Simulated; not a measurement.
H on monolayer 1H WS2, one in a 3x3 cell: adsorption energies (eV for each) against ½ H2(g) (plane waves, PAW). Structures relaxed with PBE; the other functionals are single points on them, with slab and gas at the same level. No dispersion, zero-point or thermal terms. Rows are starts at which the adsorbate stayed; left out, since it moved away, changed or didn't bind there, or the run didn't converge: hollow S-S-S; over W at depth 1.6 Å.

Slab: 28 atoms; k 2x2x1, smearing 0.01 eV, dipole-corrected; 1 atoms held, the rest relaxed; each run with such symmetry as its start has; spin-polarised, no spin-orbit, no U, no dispersion correction. In PBE the top S run ends partly polarised and metallic (0.5 μB a cell), the bridge run with a full unpaired electron (1.0 μB) and a small gap. On so coarse a k-mesh, differences of some 0.02 eV between the sites don't settle their order.

| site | PBE | RPBE | r2SCAN |
|---|---|---|---|
| top S | 2.16 | [?] | 2.26 |
| bridge S-S (span 3.2 Å) | 2.14 | [?] | 2.26 |

What belongs in the gaps?


- top S, RPBE: 2.27
- bridge S-S (span 3.2 Å), RPBE: 2.29

RPBE moves the energies by 0.13 eV on average against PBE. r2SCAN moves the energies by 0.11 eV on average against PBE. With all three functionals the two sites lie within some 0.02 eV of each other, so their order isn't settled.

The program is an electronic-structure code.
